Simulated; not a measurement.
# A computed series for MoSe2: element substitutions

The reference is MoSe2 in the 2H-MoS2 type structure (space group P6_3/mmc, No. 194; layered, stacked along the Cartesian z axis).

```
CELL_PARAMETERS angstrom
      3.27700     0.00000     0.00000
     -1.63850     2.83796     0.00000
      0.00000     0.00000    12.73102
ATOMIC_POSITIONS crystal
  Mo 0.33333 0.66667 0.25000
  Mo 0.66667 0.33333 0.75000
  Se 0.33333 0.66667 0.61852
  Se 0.66667 0.33333 0.11852
  Se 0.66667 0.33333 0.38148
  Se 0.33333 0.66667 0.88148
```

Each row replaces one element on all its sites; cell and atoms are relaxed.

Method: PBE-D3(BJ)/PAW, spin-orbit coupling left out, earlier PAW set.

```tsv
change	c/a ratio	band gap	shortest interatomic distance
base	3.885	0.74 eV	2.526 Å
Se → Te	3.917	0.60 eV	2.716 Å
Mo → Re	3.999	zero	2.530 Å
Mo → W	3.899	0.87 eV	2.534 Å
```

With Te and W present, leaving out spin-orbit coupling can change the band edges. Stability against distortions was not tested. As relaxed here, ReSe2 is a hypothetical phase, not in the database extracts checked. All final runs are without spin polarisation. ReSe2 has a high density of states at the Fermi level and may be magnetic at this level. The program warned that a D3 coordination switch lies within reach, so dispersion energies are less smooth here.
